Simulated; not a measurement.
A structure of (SrVO3)1/(NaNbO3)4 cubic perovskite (001) superlattice on SrVO3 (NaNbO3 held in this type, which need not be the stable form; untilted, as the cell's symmetry holds it, where a distortion can lie lower) off equilibrium:

```
CELL_PARAMETERS angstrom
      3.85821     0.00000     0.00000
      0.00000     3.85821     0.00000
      0.00000     0.00000    20.24017
ATOMIC_POSITIONS crystal
  Sr 0.00000 0.00000 0.00000
  O  0.50000 0.50000 0.00000
  V  0.50000 0.50000 0.09531
  O  0.50000 0.00000 0.09531
  O  0.00000 0.50000 0.09531
  Na 0.00000 0.00000 0.19355
  O  0.50000 0.50000 0.19355
  Nb 0.50000 0.50000 0.29472
  O  0.50000 0.00000 0.29472
  O  0.00000 0.50000 0.29472
  Na 0.00000 0.00000 0.39590
  O  0.50000 0.50000 0.39590
  Nb 0.50000 0.50000 0.49707
  O  0.50000 0.00000 0.49707
  O  0.00000 0.50000 0.49707
  Na 0.00000 0.00000 0.59824
  O  0.50000 0.50000 0.59824
  Nb 0.50000 0.50000 0.69941
  O  0.50000 0.00000 0.69941
  O  0.00000 0.50000 0.69941
  Na 0.00000 0.00000 0.80059
  O  0.50000 0.50000 0.80059
  Nb 0.50000 0.50000 0.90176
  O  0.50000 0.00000 0.90176
  O  0.00000 0.50000 0.90176
```

Calculation: PBE (plane waves to 420 eV, PAW). Scalar-relativistic, without spin–orbit coupling; the runs are not spin-polarised. Its k-point mesh 10×10×2, Fermi–Dirac width 0.05 eV.

Q: What forces act on the atoms (eV/Å, in the order given), and what is the pressure?

A: 
```
atom     Fx     Fy      Fz
----  -----  -----  ------
Sr1   0.000  0.000   1.182
O2    0.000  0.000  -0.523
V3    0.000  0.000   3.275
O4    0.000  0.000  -0.760
O5    0.000  0.000  -0.760
Na6   0.000  0.000  -0.055
O7    0.000  0.000  -0.621
Nb8   0.000  0.000  -0.519
O9    0.000  0.000   0.076
O10   0.000  0.000   0.076
Na11  0.000  0.000  -0.063
O12   0.000  0.000   0.383
Nb13  0.000  0.000  -0.583
O14   0.000  0.000   0.109
O15   0.000  0.000   0.109
Na16  0.000  0.000  -0.087
O17   0.000  0.000   0.462
Nb18  0.000  0.000  -0.763
O19   0.000  0.000   0.157
O20   0.000  0.000   0.157
Na21  0.000  0.000  -0.283
O22   0.000  0.000   0.568
Nb23  0.000  0.000  -2.375
O24   0.000  0.000   0.419
O25   0.000  0.000   0.419
```

Pressure: 6.17 GPa.
